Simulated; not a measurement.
## TaN under a change: x(Sb) = 0.5, 12 atoms, Pmm2

Consider TaN (space group P6/mmm, No. 191; a = 5.2017 Å, c = 2.9061 Å).

The other end (x = 1) is TaSb (space group P6/mmm, No. 191; a hypothetical phase, not in the database extracts checked): 22.90 Å³/atom, gap zero; this end may not be an ambient phase.

The change: a fraction x = 0.5 of the N sites is given to Sb, ordered in a cell of 12 atoms (starting symmetry Pmm2) and fully relaxed.

Level of theory: PBEsol (PAW, without spin-orbit coupling). Settings: 16×9×4 k-points, 0.05 eV Fermi–Dirac smearing, for the changed cell.

The volume per atom grows by 6.68 Å³ (11.35 Å³ → 18.03 Å³) and the shortest interatomic distance decreases by 0.1563 bohr (3.949 bohr → 3.792 bohr). The band gap remains zero and the mixing energy comes out as -0.20 eV/atom (to 0.01 eV only: unlike meshes or grids) (against an end that may be hypothetical). The deviation of the volume from the linear (Vegard-type) interpolation is +5.3 %.

Each cell is one ordered arrangement of few atoms, which overstates ordering effects compared with a random alloy. Stability against distortions was not tested. Both ends were held in P6/mmm symmetry, while the mixed cell was free to leave that structure, so the negative mixing energy includes the gain from changing structure and does not show that N and Sb tend to mix; the volume deviation likewise compares different structures. All final runs are without spin polarisation. TaSb changed shape or symmetry markedly on relaxing and may have left the parent's structure type. TaSb has a high density of states at the Fermi level and may be magnetic at this level. Under x(Sb) = 0.5, 12 atoms, Pmm2 the cell changed shape so far that it is another structure. This is not the structure that TaN has at room temperature and ambient pressure.
